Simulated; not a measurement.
# A computed series for BaB6: pressure series

Take BaB6 (space group Pm-3m, No. 221; a = 4.241 Å) as the base.

Cell and atoms are relaxed at each pressure.

The values are results of PBEsol, without spin-orbit coupling, not measurements.

Notes on the quantities. enthalpy: H = E + PV relative to the base's energy.

| case | shortest interatomic distance | enthalpy | density |
|---|---|---|---|
| base | 1.736 Å | – | 4.40 g/cm³ |
| pressure −2 GPa | 1.747 Å | -0.14 eV/atom | 4.34 g/cm³ |
| pressure −1 GPa | 1.741 Å | -0.07 eV/atom | 4.37 g/cm³ |
| pressure 0.3 GPa | 1.734 Å | +0.02 eV/atom | 4.41 g/cm³ |
| pressure 0.7 GPa | 1.732 Å | +0.05 eV/atom | 4.42 g/cm³ |
| pressure 1.5 GPa | 1.728 Å | +0.10 eV/atom | 4.44 g/cm³ |
| pressure 3 GPa | 1.720 Å | +0.20 eV/atom | 4.49 g/cm³ |
| pressure 5 GPa | 1.711 Å | +0.33 eV/atom | 4.54 g/cm³ |
| pressure 7.5 GPa | 1.701 Å | +0.50 eV/atom | 4.61 g/cm³ |
| pressure 10 GPa | 1.691 Å | +0.66 eV/atom | 4.67 g/cm³ |

The mesh was chosen for an insulator and is coarse for the gapless case. Load acts through the strain it causes; cell and atoms are relaxed under it. Stability against distortions was not tested. No other phases were tried under pressure. All final runs are without spin polarisation.
